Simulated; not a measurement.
Here is the system:

```yaml
crystal:
  lattice:
    - [2.08927, 1.20624, 14.19763]
    - [-2.08927, 1.20624, 14.19763]
    - [0.00000, -2.41248, 14.19763]
  atoms:
    - { symbol: S, position: [0.93579, 0.93579, 0.93579] }
    - { symbol: S, position: [0.17797, 0.17797, 0.17797] }
    - { symbol: S, position: [0.44874, 0.44874, 0.44874] }
    - { symbol: S, position: [0.69295, 0.69295, 0.69295] }
    - { symbol: Ca, position: [0.99922, 0.99922, 0.99922] }
    - { symbol: Ca, position: [0.24213, 0.24213, 0.24213] }
    - { symbol: Be, position: [0.49677, 0.49677, 0.49677] }
    - { symbol: Ca, position: [0.75643, 0.75643, 0.75643] }
```

No spin polarisation.

Computed with plane-wave PAW DFT at the PBE level (unnamed code 420 eV), no spin-orbit coupling. Γ-centred 9×9×9 mesh, Fermi–Dirac width 0.05 eV.

What gap character (in this cell's own zone, which can be folded) does the calculation give?

Indirect, from the mesh point (0, 0.333, −0.333), close to S₀, to Γ.

Predict the electron mass (principal values).

0.28, 0.28, 0.70 mₑ.

Predict the band gap.

2.75 eV.

These are small ordered cells, not random alloys; other orderings at the same x differ. Masses are band curvatures over ±0.01 Å⁻¹ around the edge. Relaxations can't break the symmetry they start with, and stability was not tested.
